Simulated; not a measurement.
## Generalised stacking-fault line: V (bcc), {100} plane, cut in the gap of 1.50 Å, slip along <100>

The numbers are results of PBE (plane waves to 420 eV, PAW), not measurements.

One fault in a tilted periodic cell of 10 layers (14.993 Å high, held); atoms relax along the normal alone, which with the held height raises the peaks somewhat. Slip vector 2.999 Å long. k-points: Γ-centred 13×13×3 mesh; occupations: Fermi-Dirac, 0.10 eV; spin polarisation not allowed. Scalar-relativistic, no spin-orbit coupling.

```
fraction of slip | γ (mJ/m²)
    0.000 |  0
    0.083 | ## 112
    0.167 | ####### 458
    0.250 | ############## 999
    0.333 | ###################### 1558
    0.417 | ############################ 1950
    0.500 | ############################## 2087
    0.583 | ############################ 1949
    0.667 | ###################### 1556
    0.750 | ############## 998
    0.833 | ####### 457
    0.917 | ## 113
```

| Property | Result |
|---|---|
| highest fault energy on the line | 2090 mJ/m² at 0.50 of the slip |
| inner minima (faults that can rest on this line) | none on the points computed |
| steepest rise (ideal shear stress of rigid slip, from neighbouring points) | 22 GPa |
| pressure of the held cell at the peak | 2.75 GPa |
